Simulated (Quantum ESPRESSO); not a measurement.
Input and output of a relaxation of the atoms for WO3 (P4mm, 4 atoms in the cell) (Quantum ESPRESSO).

Computed with LDA (PW92), PseudoDojo standard norm-conserving (LDA) pseudopotentials (plane waves; Quantum ESPRESSO).

Input:

```fortran
&CONTROL
    calculation = 'relax'
    prefix = 'scf'
    outdir = './work'
    pseudo_dir = './'
    verbosity = 'high'
    forc_conv_thr = 1.9e-03
/
&SYSTEM
    ibrav = 0
    nat = 4
    ntyp = 2
    ecutwfc = 85
    occupations = 'fixed'
    nbnd = 20
/
&ELECTRONS
    conv_thr = 1.0e-11
    mixing_beta = 0.4
/
&IONS
/
ATOMIC_SPECIES
W    183.8400  W.upf
O     15.9990  O.upf
ATOMIC_POSITIONS {crystal}
W     0.00000000    0.00000000    0.03952800
O     0.00000000    0.00000000    0.50000000
O     0.50000000    0.00000000    0.00000000
O     0.00000000    0.50000000    0.00000000
K_POINTS {automatic}
5 5 5  0 0 0
CELL_PARAMETERS {angstrom}
   3.79478100     0.00000000     0.00000000
   0.00000000     3.79478100     0.00000000
   0.00000000     0.00000000     3.79478100
```

Output (repeated stretches shortened):

```
     Self-consistent Calculation

     iteration #  1     ecut=    85.00 Ry     beta= 0.40

---- Real-time Memory Report at c_bands before calling an iterative solver
            93 MiB given to the printing process from OS
            58 MiB allocation reported by mallinfo(arena+hblkhd)
------------------

     total energy              =    -250.51650490 Ry
     estimated scf accuracy    <       1.76652333 Ry

     iteration #  2     ecut=    85.00 Ry     beta= 0.40

---- Real-time Memory Report at c_bands before calling an iterative solver
           102 MiB given to the printing process from OS
   [... lines left out ...]

---- Real-time Memory Report at c_bands before calling an iterative solver
           112 MiB given to the printing process from OS
            79 MiB allocation reported by mallinfo(arena+hblkhd)
------------------

     total energy              =    -251.05785494 Ry
     estimated scf accuracy    <          1.8E-10 Ry

     iteration # 13     ecut=    85.00 Ry     beta= 0.40

---- Real-time Memory Report at c_bands before calling an iterative solver
           112 MiB given to the printing process from OS
            79 MiB allocation reported by mallinfo(arena+hblkhd)
------------------
     End of self-consistent calculation

     highest occupied, lowest unoccupied level (ev):     5.7263    6.4420

!    total energy              =    -251.05785494 Ry
     estimated scf accuracy    <          5.3E-12 Ry

     convergence has been achieved in  13 iterations

     Forces acting on atoms (cartesian axes, Ry/au):

     atom    1 type  1   force =     0.00000000    0.00000000   -0.02527464
     atom    2 type  2   force =     0.00000000    0.00000000    0.03247361
     atom    3 type  2   force =     0.00000000    0.00000000   -0.00359948
     atom    4 type  2   force =     0.00000000    0.00000000   -0.00359948

     Total force =     0.041464     Total SCF correction =     0.000001

     BFGS Geometry Optimization
     Energy error            =      1.7E-03 Ry
     Gradient error          =      3.2E-02 Ry/Bohr

   [... lines left out ...]
     highest occupied, lowest unoccupied level (ev):     5.6966    6.4097
!    total energy              =    -251.05869934 Ry
     Total force =     0.001292     Total SCF correction =     0.000002
     highest occupied, lowest unoccupied level (ev):     5.6960    6.4089
!    total energy              =    -251.05870037 Ry
     Total force =     0.000338     Total SCF correction =     0.000000
     bfgs converged in   3 scf cycles and   2 bfgs steps
     Final energy             =    -251.0587003678 Ry
   [... lines left out ...]

     File ./work/scf.bfgs deleted, as requested
Begin final coordinates

ATOMIC_POSITIONS (crystal)
W                0.0000000000        0.0000000000        0.0359374045
O                0.0000000000        0.0000000000        0.5046891109
O                0.5000000000        0.0000000000       -0.0005492577
O                0.0000000000        0.5000000000       -0.0005492577
End final coordinates

   JOB DONE.
```

The run converged. 

Summary of the result:
* **Free energy E − TS**: -3415.8276 eV
* **Top of the valence band (on the code's own zero)**: 5.70 eV
* **Gap on the k-point mesh**: 0.71 eV
* **Largest force (vector length)**: 0.006 eV/Å
* **Relaxation steps**: 2

The starting cell comes from a database of computed structures (which also holds hypothetical and non-ambient phases and stackings), without a prior relaxation at this level. Its lattice was rescaled by up to half a per cent. For this run, on top of that: one atom moved by 0.15 angstrom. Spin-orbit coupling is off. The relaxation keeps the symmetry of its start, so its end need not be a minimum.

Cost on one core of a shared machine: roughly 2 min.
